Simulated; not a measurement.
## A computed series for CsSnBr3: pressure series

Consider CsSnBr3 in the cubic perovskite structure (space group Pm-3m, No. 221; a = 5.7645 Å).

Cell and atoms are relaxed at each pressure.

Level of theory: PBEsol (PAW, without spin-orbit coupling).

Notes on the quantities. enthalpy: H = E + PV relative to the base's energy.

| variant | lattice parameter a | band gap | enthalpy |
|---|---|---|---|
| base | 5.764 Å | 0.22 eV | – |
| pressure −2 GPa | ___ | 0.80 eV | -0.50 eV/atom |
| pressure −1 GPa | 5.862 Å | 0.49 eV | -0.25 eV/atom |
| pressure 3 GPa | 5.565 Å | zero | +0.68 eV/atom |
| pressure 7 GPa | ___ | zero | +1.50 eV/atom |
| pressure 15 GPa | 5.176 Å | zero | +2.97 eV/atom |
| pressure 30 GPa | 4.935 Å | zero | +5.37 eV/atom |
| pressure 50 GPa | 4.742 Å | zero | +8.18 eV/atom |
| pressure 100 GPa | 4.453 Å | zero | +14.21 eV/atom |

Question: Fill in the withheld entries from the trend.

Answer: 
- pressure −2 GPa, lattice parameter a: 5.995 Å
- pressure 7 GPa, lattice parameter a: 5.395 Å

The mesh was chosen for an insulator and is coarse for the gapless case. Load acts through the strain it causes; cell and atoms are relaxed under it. No phonon test of stability was made. No other phases were tried under pressure. All final runs are without spin polarisation. Many cubic perovskites are stable only at high temperature; tilts and polar distortions were not tested. A zero or small gap of CsSnBr3 can be the functional's error rather than a property of the material.
